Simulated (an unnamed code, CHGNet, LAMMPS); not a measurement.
**How well does each level of theory give the c axis length of α-quartz-type GeO2 (metastable phase)?**

Reference value: 5.652 Å (measured, temperature not stated, not corrected to a static lattice; as tabulated in Saito and Ono (2011), arXiv:1008.4998).

Task: What do ionic model pedone2006, CHGNet-r²SCAN, LDA, BLYP, PBE, PBE-D3(BJ), r²SCAN, r²SCAN-D4, HSE06 give, and how far is each from the reference?

Result: 
```tsv
level (code)	value (Å)	difference (%)
ionic model pedone2006 (rigid ions, LAMMPS)	5.955	+5.36
CHGNet-r²SCAN	5.676	+0.42
LDA (unnamed code)	5.615	-0.65
BLYP (unnamed code)	5.823	+3.03
PBE (unnamed code)	5.769	+2.07
PBE-D3(BJ) (unnamed code)	5.720	+1.20
r²SCAN (unnamed code)	5.675	+0.41
r²SCAN-D4 (unnamed code)	5.656	+0.07
HSE06 (unnamed code)	5.700	+0.85
```

The reference's temperature isn't stated, so close values are not ranked against it. Off by more than 1.75 %, or 2.45 % on the side where a correction would as a rule narrow the miss (bounds picked here): ionic model pedone2006 (+5.36 %), BLYP (+3.03 %), PBE (+2.07 %).

The measured value isn't corrected to a static lattice, so vibrations enter the comparison.  BLYP: the cell is over a tenth larger than the published one: the level's own overestimate, since the structure stayed α-quartz. Cutoffs and k meshes differ between the levels. The unnamed code's density-functional and Hartree–Fock values are scalar-relativistic unless marked +SOC, with PAW data made under PBE.

Empirical potentials (ionic model pedone2006) are fitted to chosen data: where that held the value shown, agreement is built in, and what lay outside the fit can be far off. Machine-learned potentials (CHGNet-r²SCAN) are trained on DFT data: a solid inside that data is no test of them.

Differences are worked out from the printed values.

The unnamed code is an electronic-structure program.
